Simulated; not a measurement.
Consider AgI (space group P6_3mc, No. 186; a = 4.435 Å, c = 14.611 Å; layered, stacked along the Cartesian z axis). This is a database structure of I–Ag–Ag–I sheets, not the common wurtzite β-AgI, which has the same space group.

It is then changed as follows: the layers are restacked (one layer a cell, next layer shifted by a/√3 one way, start R-3m; a/√3 is a third of the long diagonal of a hexagonal layer's cell, and shifts in brackets are in units of the in-plane vectors) and relaxed.

Levels (PAW): PBE-D3(BJ) (420 eV, scalar-relativistic without spin-orbit coupling); r2SCAN (500 eV, no SOC); HSE06 (420 eV, without spin-orbit coupling); PBE+SOC (420 eV, noncollinear with spin-orbit coupling).

One geometry, relaxed with PBE-D3(BJ), under each level:

The valence-band top lists the three highest levels at Γ (Kramers pairs under SOC), from the VBM.

```csv
level,band gap,valence-band top at Γ,electron mass
PBE-D3(BJ),1.43 eV,–,–
r2SCAN,1.86 eV,–,"0.19 mₑ along c, 0.26 mₑ across (at Γ)"
HSE06,2.45 eV,–,–
PBE+SOC,___,___,–
```

### Question
Give the withheld PBE+SOC results.

### Answer

- PBE+SOC, band gap: 1.17 eV
- PBE+SOC, valence-band top at Γ: 0.00, -0.15, -0.64 eV

Single points use the geometry relaxed with PBE-D3(BJ). The hybrid gap comes from the SCF mesh plus the semilocal run's edge points and a few special points and is an upper bound. The spin-orbit shifts are approximate. With I present, leaving out spin-orbit coupling can change the band edges. Effective masses come from finite differences of ±0.01 Å⁻¹. Stability against distortions was not tested.
